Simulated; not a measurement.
ZrS2 (1×1) on PtSe2 (1×1), started at antiparallel, shifted by (1/3,2/3) (PtSe2 octahedral (1T); ZrS2 octahedral (1T); facing atoms over hollows or bridges; layers strained to one cell)

Methods: PBE+D3(BJ) (plane waves to 420 eV, PAW); PBE+D3(BJ) with spin-orbit coupling (plane waves to 420 eV, PAW); HSE06 (plane waves to 420 eV, PAW). Geometries and values that name no level are of the first. Values not marked SOC have no spin–orbit coupling; PBE gaps are too small against experiment. Its k-point mesh 9×9×1, Fermi–Dirac width 0.01 eV. HSE06 ran on meshes of its own (9×9×1); its edges and gaps are taken over the mesh and over extra points off it, mostly where PBE has its edges. A dipole correction is on.

The gap between facing atomic planes is 2.88 Å and the step of the vacuum level across the stack (top less bottom) is -0.07 eV. The in-plane strain of ZrS2 against the same sheet relaxed alone is +1.6 % and the interaction energy of the frozen layers is -24.5 meV/Å². The interaction energy without the D3 term at this geometry comes out as +5.3 meV/Å² and the PBE gap over the mesh and listed points off it comes out as 0.28 eV, indirect (lowest direct gap 0.82 eV). The valence and conduction edges under the vacuum level of the lower face comes out as 5.60 and 5.32 eV and the HSE06 gap at the same geometry is 0.92 eV. The PBE+SOC gap at the same geometry is 0.17 eV, the valence and conduction offsets, upper less lower, from the shift of the potential inside the sheets is -0.89 and -0.97 eV and the pair of offsets from the separate layers' vacuum levels is -0.85 and -0.93 eV. The alignment is type II (staggered).

```yaml
crystal:
  lattice:
    - [3.70673, 0.00000, 0.00000]
    - [-1.85337, 3.21013, 0.00000]
    - [0.00000, 0.00000, 26.62000]
  atoms:
    - { symbol: Se, position: [0.66667, 0.33333, 0.34205] }
    - { symbol: Pt, position: [0.00000, 0.00000, 0.39191] }
    - { symbol: Se, position: [0.33333, 0.66667, 0.44126] }
    - { symbol: S, position: [0.66667, 0.33333, 0.54932] }
    - { symbol: Zr, position: [0.33333, 0.66667, 0.60304] }
    - { symbol: S, position: [0.00000, 0.00000, 0.65665] }
```
